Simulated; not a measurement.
Start from GaN in the wurtzite structure (space group P6_3mc, No. 186; a = 3.183 Å, c = 5.185 Å).

It is then changed as follows: P replaces 50.0 % of the N, ordered in a cell of 8 atoms (starting symmetry Pmc2_1) and fully relaxed.

The other end (x = 1) is GaP in the wurtzite structure (space group P6_3mc, No. 186; a model cell, its experimental status unchecked): 20.10 Å³/atom, gap 1.29 eV; this end may not be an ambient phase.

Levels (PAW): PBEsol (420 eV, scalar-relativistic without spin-orbit coupling); r2SCAN (500 eV, without spin-orbit coupling).

The geometry is relaxed with PBEsol.

| Quantity | Result |
|---|---|
| PBEsol band gap | 0.13 eV |
| PBEsol smallest direct gap | 0.18 eV |
| PBEsol gap character | indirect, Y–Γ (50 % along) → Γ |
| PBEsol pressure | 0.00 GPa |

Problem. How does going to r2SCAN change the band gap, smallest direct gap, gap character and pressure?

Solution. The band gap increases by 0.40 eV to 0.53 eV; the smallest direct gap goes up by 0.40 eV to 0.58 eV; the gap character (in this cell's own zone, which can be folded) remains indirect, Y–Γ (50 % along) → Γ; the pressure goes from zero to 0.58 GPa.

Single points use the geometry relaxed with PBEsol. Their cutoffs differ, which shifts pressures a little. Each cell is one ordered arrangement of few atoms, which overstates ordering effects compared with a random alloy. Stability against distortions was not tested. This is not the structure that GaP has at room temperature and ambient pressure. A zero or small gap of Ga2PN can be the functional's error rather than a property of the material. k-point labels follow each cell's own Brillouin zone.
